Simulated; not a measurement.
A 49-atom cell of O interstitial started at a bond centre in phosphorene, charge 0, off equilibrium (a step of a relaxation). Calculation: PBE, PAW (plane waves to 420 eV). 2×2×1 shifted k-points, no spin polarisation. The relaxation began from host sites, with small random moves. Other starts of this defect can end lower.

```
49
Lattice="13.210 0.000 0.000 0.000 13.890 0.000 0.000 0.000 20.000" Properties=species:S:1:pos:R:3 pbc="T T T"
P     -0.430     0.196    11.309
P      2.044     2.077    11.364
P      1.635     2.619     9.185
P      0.036     4.157     9.020
P     -0.005     5.048    11.092
P      1.659     6.534    11.059
P      1.657     7.342     8.942
P      0.014     8.838     8.940
P     -0.002     9.637    11.057
P      1.655    11.129    11.141
P      1.650    12.043     9.076
P      0.009    13.536     9.140
P      3.492     0.450    11.069
P      5.106     1.916    10.974
P      4.987     2.749     8.880
P      3.263     4.142     9.008
P      3.332     5.069    11.088
P      4.969     6.558    10.984
P      4.938     7.372     8.875
P      3.283     8.859     8.934
P      3.319     9.650    11.056
P      4.966    11.144    11.015
P      4.937    11.966     8.903
P      3.323    13.498     8.970
P      6.674     0.397    10.947
P      8.230     1.936    10.907
P      8.251     2.789     8.808
P      6.600     4.289     8.823
P      6.605     5.056    10.952
P      8.258     6.540    10.963
P      8.252     7.346     8.850
P      6.605     8.847     8.864
P      6.609     9.647    10.981
P      8.265    11.127    10.975
P      8.271    11.931     8.858
P      6.619    13.423     8.853
P      9.804     0.425    10.983
P     11.422     1.896    11.011
P     11.548     2.731     8.913
P      9.924     4.259     8.855
P      9.901     5.044    10.980
P     11.550     6.535    11.026
P     11.580     7.338     8.910
P      9.921     8.825     8.867
P      9.898     9.620    10.979
P     11.539    11.109    11.071
P     11.586    12.013     8.987
P      9.899    13.450     8.890
O      0.848     1.047    11.925
```

Question: Which atoms (counted from 1) feel the largest forces, and how much energy is released by the end of this relaxation?

Answer: 
| atom | Fx | Fy | Fz | size (eV/Å) |
|---|---|---|---|---|
| P2 | -0.16 | -0.22 | 0.12 | 0.29 |
| P1 | 0.19 | 0.19 | 0.02 | 0.27 |
| P13 | 0.08 | 0.07 | -0.10 | 0.15 |
Relaxation lowers the energy by 0.024 eV.
